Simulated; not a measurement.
Consider the energy of the reaction as written. Reaction: 2 cell B → cell A. A negative value means that the right-hand side lies lower.

Cell A: a sheet of composition Au2 laid out as a (111) plane of Au (fcc, Fm-3m), 2 atoms, hexagonal cell of 2.94 Å (7.5 Å²), symmetry P-3m1, 2.5 Å thick under 16 Å of vacuum, in-plane vectors held at the crystal's; planes from bottom to top: Au × 2; all atoms within 0.5 Å of the crystal's sites, so no reconstruction; a model cell; spin state with PBE: run without spin, k-point mesh 18×18×1.
```yaml
crystal:
  lattice:
    - [2.94022, 0.00000, 0.00000]
    - [-1.47011, 2.54630, 0.00000]
    - [0.00000, 0.00000, 18.40091]
  atoms:
    - { symbol: Au, position: [0.00000, 0.00000, 0.43268] }
    - { symbol: Au, position: [0.33333, 0.66667, 0.56732] }
```

Cell B: a sheet of composition Au laid out as a (111) plane of Au (fcc, Fm-3m), 1 atom, hexagonal cell of 2.94 Å (7.5 Å²), symmetry P6/mmm, 0.0 Å thick under 16 Å of vacuum, in-plane vectors held at the crystal's; planes from bottom to top: Au; all atoms within 0.5 Å of the crystal's sites, so no reconstruction; a model cell; spin state with PBE: run without spin, k-point mesh 18×18×1.
```yaml
crystal:
  lattice:
    - [2.94022, 0.00000, 0.00000]
    - [-1.47011, 2.54630, 0.00000]
    - [0.00000, 0.00000, 16.00000]
  atoms:
    - { symbol: Au, position: [0.00000, 0.00000, 0.50000] }
```

Computed with an electronic-structure code (plane waves, PAW), the program's default PAW set, cutoff 420 eV, 500 eV for r2SCAN. The structures are at rest with PBE, within the held lattices; other levels are single points on them. Neutral cells; Fermi-Dirac smearing of at most 0.10 eV in the solids, energies taken to zero width. The lattices are those relaxed with PBE or held as stated, so at other levels the solids can be strained, which adds to the spread. A dispersion term (D3(BJ), or D4 for r2SCAN) was computed beside these levels and is taken off wherever the name lacks it. Nuclei at rest; no vibrational terms. Spin-orbit coupling is left out. Cell A has symmetry P-3m1 and got no random move, so less symmetric positions, which may lie lower, weren't tried. Cell B has symmetry P6/mmm and got no random move, so less symmetric positions, which may lie lower, weren't tried.

Question: What is the computed value (PBE)?

Answer: -0.30 eV, for 2 cell B → cell A.

Question: How does the value move with the functional?

Answer: 
```json
[
 {"Method": "r2SCAN", "value (eV)": "-0.47", "less PBE": "-0.17"}
]
```

The levels span 0.17 eV, from r2SCAN (-0.47) to PBE (-0.30).

The program is a first-principles code.
